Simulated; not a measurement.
## fcc Pb (1 1 0) on tetragonal HfO2 (1 0 0) (film strained to the substrate, started from cuts of the bulks and a machine-learned relaxation; slabs Hf8O16 and Pb6, which can lie off the formulas)

A periodic stack without vacuum, fcc Pb (1 1 0) on tetragonal HfO2 (1 0 0) (film strained to the substrate, started from cuts of the bulks and a machine-learned relaxation; slabs Hf8O16 and Pb6, which can lie off the formulas): substrate slab Hf8O16, film Pb6, surface cells [[0, 1], [-1, 0]] and [[1, 0], [0, 1]], film strained by +1.2 and +4.5 %, outermost planes HfO/HfO and Pb/Pb as cut, which need not be the usual terminations and can put a slab off its formula.

The start was prepared with a machine-learned potential, and the result is one local minimum, with the in-plane cell held and forces under 0.04 eV/Å; both slabs have left their bulk forms. The Hf planes, evenly spaced along the stack in tetragonal HfO2, have drawn together in pairs through the whole slab, so that it is no longer the tetragonal phase, and the Pb planes have paired too.

These are PBE (plane waves to 420 eV, PAW) values and carry that method's errors. Spin–orbit coupling is left out; the runs are not spin-polarised. Its k-point mesh 6×9×1, Fermi–Dirac width 0.05 eV.

```
Property                                                                            Value
------------------------------------------------------------------------  ---------------
interface area                                                                    19.0 Å²
period                                                                            26.63 Å
heights between the nearest atoms of the two slabs at the two interfaces  2.68 and 2.67 Å
```

```xyz
30
Lattice="5.2615 -0.0001 0.3834 -0.0031 3.6042 0.0323 2.0117 -0.3555 26.8405" Properties=species:S:1:pos:R:3 pbc="T T T"
Hf     2.3911     1.9280     1.6022
Hf    -0.2519     0.1144     2.5785
O      1.2950     0.1288     1.1510
O      3.7501     0.1279     1.3769
O      0.8228     1.9147     2.9024
O      3.5377     1.9125     3.2871
Hf     3.0001     1.8914     5.3610
Hf     0.3866     0.0776     6.4248
O      1.9929     0.0913     5.0614
O      4.5313     0.0944     5.0833
O      1.3978     1.8780     6.7275
O      4.1265     1.8773     7.0665
Hf     3.5581     1.8570     9.1413
Hf     0.9446     0.0431    10.2040
O      2.5466     0.0566     8.8372
O      5.0795     0.0578     8.8814
O      1.9528     1.8433    10.5036
O      4.6766     1.8408    10.8644
Hf     4.2007     1.8200    12.9899
Hf     1.5580     0.0061    13.9624
O      3.1250     0.0197    12.6630
O      5.6714     0.0227    12.6619
O      2.6551     1.8057    14.4152
O      5.4621     1.8074    14.5711
Pb     1.6739    -0.0668    18.3911
Pb     4.4602     1.7466    17.2341
Pb     1.6220    -0.0751    21.8329
Pb     4.3697     1.7448    20.5879
Pb     1.5368    -0.1620    25.1879
Pb     4.3235     1.6622    24.0309
```
